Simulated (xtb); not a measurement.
xtb 6.7.1, GFN1-xTB: Sn(Cl)2(Et)(NMe2) (C[CH2][Sn]([Cl])([Cl])[N](C)C), 19 atoms. The geometry is a generated start, not checked to be a minimum at this level.

- method = GFN1-xTB
- --acc = 1 (default)
- --etemp (K) = 300 (default)
- detailed input (--input) = none: ANC optimiser, Lindh (1995) Hessian, microcycle=20, maxdispl=1.0, hlow=0.01 (default)
- basis functions = 72
- valence electrons = 50

```xyz
19

C      3.0257     0.6826    -0.0045
C      2.1679    -0.1768     0.8786
Sn     0.2976    -0.9974    -0.2293
Cl    -0.2309    -3.1320     0.6702
Cl     0.9472    -1.4579    -2.4247
N     -1.5708     0.1163    -0.5828
C     -2.7607    -0.6831    -0.4669
C     -1.6822     1.3323     0.1804
H      3.9395     0.9442     0.5321
H      3.3104     0.1547    -0.9115
H      2.5212     1.6051    -0.2823
H      2.6667    -1.0928     1.1832
H      1.7888     0.3523     1.7486
H     -2.6231    -1.6249    -0.9963
H     -3.0494    -0.8851     0.5707
H     -3.5791    -0.1408    -0.9465
H     -2.4771     1.9357    -0.2656
H     -1.9381     1.1698     1.2346
H     -0.7537     1.8977     0.1119
```

The structure is relaxed from this start with --opt LEVEL for the levels crude, sloppy, loose, lax, normal, tight, vtight, extreme, once each. Up to the end of the extreme run atoms move by at most 1.7 Å along an axis.

### Question
Choose the cheapest level whose final energy lies within 20 meV of that of extreme.

### Answer
normal: 72 cycles against 93, ending 1.8 meV above.

```csv
level,cycles,energy above the extreme run (meV),gradient norm (eV/Å)
crude,4,60,0.30
sloppy,6,54,0.094
loose,8,51,0.096
lax,13,46,0.054
normal,72,1.8,0.043
tight,89,under 0.01,0.0088
vtight,90,under 0.01,0.0033
extreme,93,—,0.0018
```
